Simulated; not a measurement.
Candidates (primitive cells; geometry: relaxed with this functional, without spin-orbit coupling):
A. Pb (Fm-3m), a = b = c = 3.495 Å, α = β = γ = 60.00°
B. YNi2 (Fd-3m), a = 4.9983 Å, b = 4.9983 Å, c = 4.9983 Å, α = 60.00°, β = 60.00°, γ = 60.00°
C. CoSn (P6/mmm), a = b = 5.221 Å, c = 4.164 Å, α = β = 90.00°, γ = 120.00°
D. TiB2 (P6/mmm), a = 3.017 Å, b = 3.017 Å, c = 3.185 Å, α = 90.00°, β = 90.00°, γ = 120.00°
E. PtCu₃ (Pm-3m), a = 3.6677 Å, b = 3.6677 Å, c = 3.6677 Å, α = 90.00°, β = 90.00°, γ = 90.00°

Question: Rank these by resistivity at 300 K (highest first), as PBEsol, DFPT electron-phonon coupling, linearised Boltzmann equation gives it.

Answer: C (39 μΩ·cm), B (23 μΩ·cm), A (11.5 μΩ·cm), D (6.4 μΩ·cm), E (3.5 μΩ·cm)

Metals; harmonic phonons alone scatter; means over directions. Halving the electron mesh moves these values by up to 9 %; q meshes are mostly untested. Some of the runs warned that the eigensolver left states short of its tolerance. Spin-orbit coupling is left out.

Formula and space group known from diffraction (Crystallography Open Database), not checked to be the room-temperature form: PtCu3 (Pm-3m), YNi2 (Fd-3m). Treated as nonmagnetic (a ferromagnetic start lost its moment, other orders weren't tried): CoSn (P6/mmm), YNi2 (Fd-3m). The missing spin-orbit coupling matters most for Pb (Fm-3m), PtCu3 (Pm-3m).
